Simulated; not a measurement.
# Worked example: self-consistent single point of ZrO₂ (I4mm, 3 atoms in the cell) in the unnamed code

Method of the run: PBE (plane waves, PAW; the unnamed code).

This input was run:

Unnamed-code input:
```yaml
# ZrO2
crystal:
  lattice:
    - [0.000000, 2.557725, 2.557725]
    - [2.557725, 0.000000, 2.557725]
    - [2.557725, 2.557725, 0.000000]
  atoms:
    - { symbol: Zr, position: [0.009774, 0.009774, -0.009774] }
    - { symbol: O, position: [0.250000, 0.250000, 0.250000] }
    - { symbol: O, position: [0.750000, 0.750000, 0.750000] }
basis:
  ecutwfc: 420.0
kpoints:
  mp_grid: { grid: [8, 8, 8] }
hamiltonian:
  xc: pbe
  pseudopotentials: { kind: paw }
scf:
  occupations: { method: fermi_dirac, width: 0.01 }
output:
  forces: true
  eigenvalues: true
  stress: true
```

Output, abridged:

```
WARN dft: RAYON_NUM_THREADS=1 ignored (pool sized by the plan → 1); use --threads N
Pseudopotentials: kind: paw
Pseudopotential: Zr, paw, valence charge 12
Pseudopotential: O, paw, valence charge 6
Crystal: 3 atoms, lattice volume = 33.465 Å³
Basis set: ecut = 420 eV, 645 PW (Γ), exchange–correlation on 50×50×50 points (8 copies of the dense FFT grid, shifted against one another)
Bands: 16, of which v1, the nominal top of the filled ones, is band 12 counted from 1 (11 counted from 0)
Symmetry: 8 space group operations
Space group: I4mm (ITA 107), of the structure as read, at distance tolerance 3.2e-5 Å
k-points: 59 of 512 (time reversal used)
Initial density: superposition of atomic densities (neutral atoms: chi_scale 0, normalization atom), corrected by the library's trained network
Initial wavefunctions: pseudopotential atomic-orbital guess
Eigensolver: davidson
Functional: x = pbe(κ = 0.804, μ = 0.2195149727645171), c = pbe(β = 0.06672455060314922)
SCF iter   1: F=—  HF=-5323.815221 eV  |F-HF|=—  |Δ(HF+E_count)|=         —  Δρ=2.21e-3  dr2=1.09e-3  ethr=1.77e-3  ⟨swp⟩=6.1  Hψ=4489  notcnv=0
all-band conjugate gradients solve this SCF's bands
preconditioner: auto → none
SCF iter   2: F=—  HF=-5323.815059 eV  |F-HF|=—  |Δ(HF+E_count)|=   1.62e-4  Δρ=1.52e-3  dr2=6.14e-4  ethr=4.55e-6  ⟨swp⟩=2.1  Hψ=2352  notcnv=0
SCF iter   3: F=—  HF=-5323.814938 eV  |F-HF|=—  |Δ(HF+E_count)|=   1.21e-4  Δρ=5.94e-4  dr2=2.11e-5  ethr=2.56e-6  ⟨swp⟩=2.0  Hψ=1541  notcnv=0
SCF iter   4: F=—  HF=-5323.815055 eV  |F-HF|=—  |Δ(HF+E_count)|=   1.18e-4  Δρ=1.66e-4  dr2=1.74e-6  ethr=8.80e-8  ⟨swp⟩=2.0  Hψ=1612  notcnv=0
iter 5 did not close the SCF: its close was put off for the readings that it lacked (scf_convergence_deferred on its scf_iter line)
SCF iter   5: F=-5323.815063 eV  HF=-5323.815063 eV  |F-HF|=7.86e-8  |Δ(HF+E_count)|=   7.23e-6  Δρ=1.56e-5  dr2=2.34e-8  ethr=7.25e-9  ⟨swp⟩=2.0  Hψ=1669  notcnv=0
SCF iter   6: F=-5323.815063 eV  HF=-5323.815063 eV  |F-HF|=3.62e-9  |Δ(HF+E_count)|=   8.59e-8  Δρ=4.69e-6  dr2=1.58e-9  ethr=9.73e-11  ⟨swp⟩=2.0  Hψ=3203  notcnv=0
SCF 1 converged in 6 iterations: F = -5323.815063 eV  dr2 = 1.58e-9
SCF converged after 6 iterations
Free energy (F): -5323.815063 eV
Harris-Foulkes:  -5323.815063 eV  (|F-HF|=3.62e-9)
Internal energy: -5323.815063 eV  (E = F + TS)
E sigma→0 (E₀):  -5323.815063 eV
Fermi energy:    13.578302 eV
--- Per-component energies (eV) ---
  E_band       = -66.588150
  E_kinetic    = 686.692902
  E_local      = -1152.200464  (includes V_loc(G=0)·N_el)
  E_nonlocal   = 171.124336
  E_hartree    = 380.108071
  E_xc         = -311.788982
  E_vxc        = -382.606479  (∫ρ·V_xc dr)
  E_paw        = -3268.727881  (= ΣΔE_a)
  E_vpaw       = -149.820016  (= ΣTr[D̂ρ^β])
  E_aug_tail   = 0.004985  (compensation charges beyond the density's cutoff)
  E_ewald      = -1829.028030
  E_smearing   = -0.000000  (= −TS)
  E_closure    = -0.000000  (closes the sum)
  Σ components = -5323.815063   (vs F -5323.815063, Δ=0.00e0)
--- Forces (eV/Å), atoms counted from 1 ---
  atom   1  Zr     0.00000000     0.00000000    -0.21602341
  atom   2  O     -0.00000000    -0.00000000     0.10801486
  atom   3  O     -0.00000000     0.00000000     0.10801486
  max |Σ_I F_I| component: 6.31e-6 eV/Å
--- Stress (GPa, compression-positive) ---
        0.310067       0.000000       0.000000
        0.000000       0.310067      -0.000000
        0.000000       0.000000       0.301498
  P = ⅓ Tr σ = 0.3072 GPa (3.072 kbar)
  The stress holds the Pulay correction. Without it, at fixed plane waves, as pw.x and ABINIT print it: P = -0.3700 GPa
--- Band table (eV; the first three rows and the last of 59) ---
  k-point 0: bands = ["-36.2363", "-14.0565", "-14.0554", "-14.0554", "-6.2155", "-3.7209", "6.7674", "6.7674", "6.7709", "11.3440", "11.3770", "11.3770", "15.2294", "15.2844", "18.3723", "21.0826"]
  k-point 1: bands = ["-36.2300", "-14.1599", "-14.0657", "-14.0652", "-6.0076", "-3.8698", "6.8970", "6.9145", "7.1936", "10.9768", "11.1042", "11.1159", "15.5064", "15.5478", "18.8416", "20.5673"]
  k-point 2: bands = ["-36.2147", "-14.3947", "-14.0894", "-14.0885", "-5.5557", "-4.1413", "7.2619", "7.2764", "8.1508", "10.2693", "10.6217", "10.6255", "15.9072", "15.9259", "18.6170", "20.4601"]
  k-point 58: bands = ["-36.1787", "-14.7454", "-14.2190", "-14.2190", "-4.8932", "-4.1835", "6.0755", "8.7842", "8.7842", "10.4228", "10.4228", "11.8985", "15.6672", "16.5658", "17.6400", "19.0670"]
```

The run converged in 6 iterations.

The starting cell has typed, rounded lattice constants, without a prior relaxation at this level. Its lattice was rescaled by up to half a per cent. One atom was moved a little off its site on purpose. The unnamed code's pressure includes its estimate of the finite-basis (Pulay) stress. Without the estimate this run gives -0.37 GPa.
